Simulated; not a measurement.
Relaxed 32-atom cells of Zn(S,Se) in the zinc blende type, of low symmetry and near-random order, with the end members in the same type and cell. Left out are ordered and sheared cells and those that changed their type; one cell stands for each fraction.

Computed with PBE (plane waves to 420 eV, PAW). Spin–orbit coupling is left out; PBE gaps are too small against experiment.

```
cell      fraction of Se  volume (Å³/atom)
--------  --------------  ----------------
ZnS                    0             20.19
Zn4S3Se           0.2500          withheld
Zn8S5Se3          0.3750             21.38
Zn2SSe            0.5000             21.79
Zn4SSe3           0.7500             22.68
ZnSe                   1             23.56
```

Q: Fit y = y0 + (y1 − y0) x − b x (1 − x), with y0 and y1 the end rows to the rows shown by least squares, with x the second column and y the third, and predict the withheld row.

A: The fit gives b = 0.30, with a root-mean-square miss of 0.010 on the rows shown. At x = 0.2500 it predicts 20.98; the run gives 20.99, a miss of -0.01.
